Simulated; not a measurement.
## CdS under load (space group P6_3mc): band-edge transport data

Given:

```xyz
4
Lattice="4.0308 0.0000 0.0000 -2.0154 3.4907 0.0000 0.0000 0.0000 6.5666" Properties=species:S:1:pos:R:3 pbc="T T T"
Cd     0.0000     2.3272    -0.0034
Cd     2.0154     1.1636     3.2799
S      0.0000     2.3272     2.4659
S      2.0154     1.1636     5.7492
```

Computed with r2SCAN with spin-orbit coupling, rigid bands (plane waves, PAW). Condition of this run: hydrostatic pressure of 4.8 GPa (compression positive) (the target of the relaxation). How the cell was made: cell and atoms relaxed with PBEsol, then loaded as said. The wurtzite structure was kept; at this pressure the stable phase of CdS is rock salt, so these values are for metastable wurtzite.

```yaml
band_gap: 1.84 eV
electron conductivity mass (300 K, dilute): 0.185 (x), 0.185 (y), 0.169 (z) mₑ
hole conductivity mass (300 K, dilute): 1.02 (x), 1.02 (y), 1.42 (z) mₑ
effective density of states N_c (300 K): 1.8e18 cm⁻³
effective density of states N_v (300 K): 4.3e19 cm⁻³
density_of_states_mass_electrons: 0.174 mₑ
density_of_states_mass_holes: 1.43 mₑ
Seebeck coefficient, n-type 1e19 cm⁻³, 300 K: -105 μV/K
best n-type power factor at 300 K for τ = 10 fs (best axis; densities from 1e16 to 1e21 cm⁻³ tried, whether or not they can be reached): 1.72 μW/(cm·K²) at 1e19 cm⁻³
Seebeck coefficient, p-type 1e19 cm⁻³, 300 K: 368 μV/K
best p-type power factor at 300 K for τ = 10 fs (best axis; densities from 1e16 to 1e21 cm⁻³ tried, whether or not they can be reached): 10.8 μW/(cm·K²) at 3e20 cm⁻³
```

Rigid bands; masses and Seebeck coefficients take one relaxation time τ for all states and one kind of carrier; polarons and phonon drag are left out. Geometry: cell and atoms relaxed with PBEsol.
